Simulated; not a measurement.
Consider a (110) superlattice of 1 layers of InSb and 7 of CdSe (both in the zinc blende type), in-plane lattice that of CdSe; the cell holds In1Sb1Cd7Se7 (CdSe held in this type, which need not be the stable form).

Method: PBE (plane waves to 420 eV, PAW). Scalar-relativistic, without spin–orbit coupling; with elements this heavy it can move edges by tenths of an eV. Its k-point mesh 7×5×2, Fermi–Dirac width 0.01 eV.

Task: Predict its period and gap.

Result: 
* **period**: 17.84 Å
* **in-plane lattice vector**: 4.382 Å
* **strain of bulk InSb held on this lattice, in plane and along the normal**: -6.62 and -6.65 %, then +6.13 %
* **PBE gap of the superlattice over the mesh and listed points off it**: under 0.05 eV, a closing that PBE's small gaps can cause
